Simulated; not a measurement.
Defect: C-vacancy pair (C on one host N site, one N site vacant) in zinc-blende BN, neutral cell. Method: PBE, PAW (plane waves to 420 eV).

Settings: 64 host sites, the relaxed PBE lattice, a 2×2×2 k-point mesh shifted by half a step, smearing 0.01 eV, spin-restricted, no image-charge correction. Static, classical nuclei. The charge state is imposed; whether it is stable for some Fermi level was not computed. Forms of the defect that were not tried may lie lower.

Barriers: single points on a 3×3×3 k-point mesh shifted by half a step at the bands' geometries.

The step: a nearby N atom hops onto the vacant site (C-vacancy distance between ideal sites 2.56 → 5.13 Å). Atoms about the jump, Cartesian Å from the middle of the jump, before and after:

```tsv
atom	x0	y0	z0	x1	y1	z1
N1	0.00	0.89	-0.89	0.00	-0.89	0.89
B2	-0.93	0.03	-0.02	-0.96	-0.06	0.06
B3	0.90	-0.01	-1.80	0.95	-0.06	-1.85
B4	0.96	-1.86	-0.04	0.90	-1.82	0.01
B5	0.90	1.80	0.01	0.95	1.86	0.06
B6	0.96	0.04	1.86	0.90	-0.01	1.82
N7	1.80	-0.91	-0.89	1.80	-0.90	-0.90
N8	1.80	0.89	0.91	1.80	0.90	0.90
N9	-1.80	-0.91	-0.88	-1.81	-0.90	-0.90
B10	2.72	-0.01	0.01	2.72	-0.01	0.01
N11	-1.80	0.88	0.91	-1.81	0.90	0.90
N12	0.00	-0.90	-2.70	-0.01	-0.89	-2.68
B13	-0.91	-1.82	-1.81	-0.91	-1.82	-1.80
B14	-0.91	1.81	-1.81	-0.96	1.85	-1.85
N15	0.00	-2.71	-0.88	0.00	-2.73	-0.90
B16	-0.91	1.81	1.82	-0.91	1.80	1.82
N17	0.00	2.70	0.90	-0.01	2.68	0.89
N18	0.00	0.88	2.71	0.00	0.90	2.73
B19	-1.00	-1.91	1.91	-0.91	-1.83	1.83
N20	1.81	0.90	-2.71	1.80	0.90	-2.70
N21	1.81	-2.71	0.90	1.82	-2.73	0.90
N22	1.81	2.71	-0.90	1.80	2.70	-0.90
N23	1.81	-0.90	2.71	1.82	-0.90	2.73
B24	-2.73	-1.82	0.01	-2.73	-1.83	0.01
N25	-1.83	-2.72	0.90	-1.83	-2.73	0.90
B26	-2.73	-0.01	1.82	-2.73	-0.01	1.83
B27	-2.72	0.00	-1.81	-2.72	-0.01	-1.80
B28	2.71	-1.82	1.82	2.71	-1.82	1.82
B29	2.72	1.81	-1.81	2.72	1.80	-1.80
N30	-1.83	-0.90	2.72	-1.83	-0.90	2.73
N31	-1.81	0.90	-2.71	-1.81	0.90	-2.70
B32	2.72	-1.83	-1.81	2.72	-1.83	-1.81
B33	-2.72	1.81	0.00	-2.72	1.80	0.01
C34	0.00	-2.71	2.71	0.00	-2.73	2.73
```

**Question.** Where do these atoms stand at the saddle point, and how high is it?

**Answer.** 
```
atom      x      y      z
----  -----  -----  -----
N1     0.27  -0.07  -0.06
B2    -1.09   0.32  -0.34
B3     0.97  -0.14  -1.68
B4     0.98  -1.75  -0.11
B5     1.01   1.80   0.14
B6     1.02   0.12   1.82
N7     1.99  -0.99  -0.95
N8     1.96   0.96   0.98
N9    -1.88  -0.89  -0.95
B10    2.80  -0.01   0.00
N11   -1.86   0.95   0.89
N12    0.00  -0.89  -2.66
B13   -0.94  -1.80  -1.81
B14   -1.03   1.71  -1.70
N15   -0.01  -2.69  -0.89
B16   -0.93   1.81   1.80
N17    0.00   2.67   0.89
N18    0.00   0.88   2.69
B19   -1.08  -2.00   2.00
N20    1.77   0.89  -2.65
N21    1.79  -2.68   0.90
N22    1.78   2.68  -0.88
N23    1.80  -0.89   2.69
B24   -2.71  -1.80  -0.01
N25   -1.80  -2.70   0.90
B26   -2.71   0.01   1.80
B27   -2.76  -0.01  -1.86
B28    2.71  -1.80   1.81
B29    2.71   1.80  -1.80
N30   -1.80  -0.90   2.71
N31   -1.85   0.89  -2.75
B32    2.78  -1.87  -1.84
B33   -2.75   1.86   0.01
C34    0.01  -2.71   2.72
```
It lies 6.94 eV above the start and 6.76 eV above the end. The saddle point's order was not checked. Symmetry-equivalent saddle points exist between the same ends.
